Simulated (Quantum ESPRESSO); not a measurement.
Quantum ESPRESSO on a (001) slab of FeO (cut from a parent of space group no. 225; 12 atoms in the cell)

No slip was planted in this input, yet its SCF did not converge at the first settings. Method: DFT, PBEsol+U, plane waves, PSlibrary PAW (PBE) pseudopotentials.

Input as run:

```fortran
&control
 calculation = 'scf',
 prefix = 'FeO',
 outdir = './work',
 pseudo_dir = './',
 tprnfor = .true.,
 tstress = .true.,
/
&system
 ibrav = 0,
 nat = 12,
 ntyp = 2,
 ecutwfc = 55,
 ecutrho = 330,
 occupations = 'smearing',
 smearing = 'cold',
 degauss = 0.0036749,
 nspin = 2,
 starting_magnetization(1) = 0.500,
 input_dft = 'pbesol',
/
&electrons
 conv_thr = 1e-10,
 mixing_beta = 0.5,
/
ATOMIC_SPECIES
Fe    55.8450  Fe.pbe-n-kjpaw_psl.1.0.0.UPF
O     15.9990  O.pbe-n-kjpaw_psl.0.1.UPF
ATOMIC_POSITIONS crystal
Fe    0.000000000    0.000000000    0.369184000
Fe    1.000000000    0.500000000    0.281974000
Fe    0.000000000    0.000000000    0.543605000
Fe    1.000000000    0.500000000    0.456395000
Fe    0.000000000    0.000000000    0.718026000
Fe    1.000000000    0.500000000    0.630816000
O     1.000000000    0.500000000    0.369184000
O     0.000000000    0.000000000    0.281974000
O     1.000000000    0.500000000    0.543605000
O     0.000000000    0.000000000    0.456395000
O     1.000000000    0.500000000    0.718026000
O     0.000000000    0.000000000    0.630816000
K_POINTS automatic
6 6 1  0 0 0
CELL_PARAMETERS angstrom
   3.107699000     0.000000000     0.000000000
  -3.107699000     3.107699000     0.000000000
   0.000000000     0.000000000    24.825000000
HUBBARD {ortho-atomic}
U Fe-3d 5.3
```

The program printed (abridged):

```
     Self-consistent Calculation

     iteration #  1     ecut=    55.00 Ry     beta= 0.50

     =================== HUBBARD OCCUPATIONS ===================
     ------------------------ ATOM    1 ------------------------
     Tr[ns(  1)] (up, down, total) =   4.53374  1.98859  6.52233
     Atomic magnetic moment for atom   1 =   2.54515
     SPIN  1
     eigenvalues:
       0.635  0.919  0.992  0.993  0.993
     SPIN  2
     eigenvalues:
       0.134  0.136  0.549  0.584  0.584
   [... 5 blocks of this kind left out ...]

     Number of occupied Hubbard levels =   37.7247

     negative rho (up, down):  7.412E-05 7.516E-05

     total energy              =   -1079.78586789 Ry
     estimated scf accuracy    <       3.05488143 Ry

   [... lines left out ...]

   [... 95 blocks of this kind left out ...]

     iteration # 99     ecut=    55.00 Ry     beta= 0.50

     negative rho (up, down):  2.794E-04 1.904E-04

     total energy              =   -1082.03873531 Ry
     estimated scf accuracy    <          4.9E-09 Ry

     total magnetization       =    16.00 Bohr mag/cell
     absolute magnetization    =    16.15 Bohr mag/cell

     iteration #100     ecut=    55.00 Ry     beta= 0.50

     negative rho (up, down):  2.794E-04 1.905E-04

     total energy              =   -1082.03873532 Ry
     estimated scf accuracy    <          5.7E-09 Ry

     total magnetization       =    16.00 Bohr mag/cell
     absolute magnetization    =    16.15 Bohr mag/cell
     End of self-consistent calculation

     convergence NOT achieved after 100 iterations: stopping

   JOB DONE.
```

Task: Which changes of the SCF settings fix it?

Result: This is not unique; one that fits is Convergence came with: mixing_mode: default → local-TF.

```csv
change,ending,iterations,energy (eV/atom),net moment (μB/atom)
mixing_mode: default → local-TF,converged,32,-1227.2464,1.33
mixing_ndim: default → 16,time limit,68,–,–
mixing_ndim: default → 20,time limit,64,–,–
mixing_beta: 0.5 → 0.2; mixing_mode: default → local-TF,time limit,60,–,–
smearing: cold → fd; degauss: 0.0036749 Ry → 0.0147 Ry,time limit,60,–,–
```

All Fe moments start parallel, whereas bulk FeO is antiferromagnetic. The converged run's net moment is also below that of parallel high-spin Fe²⁺ ions (4 μB each), so its energy needn't be the ground state's. It still lies below the energy at which the first run stalled. The runs stopped by the time limit don't show whether their settings would have converged.

The starting cell has typed, rounded lattice constants, without a prior relaxation at this level. The slab is cut from that crystal, and its faces are unrelaxed. Its lattice was rescaled in the plane by a random factor within 2.5 % of one.
